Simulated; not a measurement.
Consider PbO (space group P4/nmm, No. 129; a = 3.9696 Å, c = 4.7054 Å). Axes: x, y, z lie along a, b, c of the conventional cell.

Level of theory: PBEsol-D3(BJ) (PAW, no spin-orbit coupling).

For the base:

The band gap is 0.90 eV.

One thing is altered: uniaxial strain ε_zz = −2.40 %, all other strain components held at zero, atoms relaxed at fixed cell.

### Question
Predict the new band gap.

### Answer
The band gap decreases by 0.06 eV to 0.84 eV.

### Question
What happens to the largest internal atomic displacement?

### Answer
The largest internal atomic displacement is 0.023 Å.

### Question
How does this affect the energy relative to the base?

### Answer
The energy grows by 1.1 meV/atom.

With Pb present, leaving out spin-orbit coupling can change the band edges. Gaps are read on the SCF mesh and a high-symmetry path. Whether these cells are dynamically stable was not tested.
